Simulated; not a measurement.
# HgSe in the zinc blende structure (space group F-43m, No. 216)

HgSe has the cubic space group F-43m (No. 216), the zinc blende structure, Pearson symbol cF8. Conventional cell: a = b = c = 6.133 Å, α = β = γ = 90.00°. Se on 4d has 4 Hg at 2.656 Å (tetrahedral). Hg on 4a is surrounded by 4 Se at 2.656 Å (tetrahedral). (Neighbours: up to the widest gap in distance over summed covalent radii, below 1.35, at either atom; cation-cation and far metal-metal contacts left out.)
(The calculation used a cell of 2 atoms; values per cell refer to that cell.)

Computed with plane-wave PAW DFT at the PBEsol level (unnamed code 420 eV), spin-orbit coupling left out. k-mesh 9×9×9 (Γ-centred); smearing 0.05 eV (Fermi–Dirac).

| Item | Result |
|---|---|
| Volume per atom | 28.84 Å³ |
| Density | 8.05 g/cm³ |
| Band gap | zero |
| Total energy | -9546.315 eV/atom (σ→0; compares only within this code and set-up) |

With Hg present, leaving out spin-orbit coupling can change the band edges. Stability against distortions was not tested. The final runs are not spin-polarised. The zero gap fits HgSe's known nature as a semimetal with inverted bands: at Γ the s-like level lies below the p-like triplet, which is only partly filled, so filled and empty bands touch there.
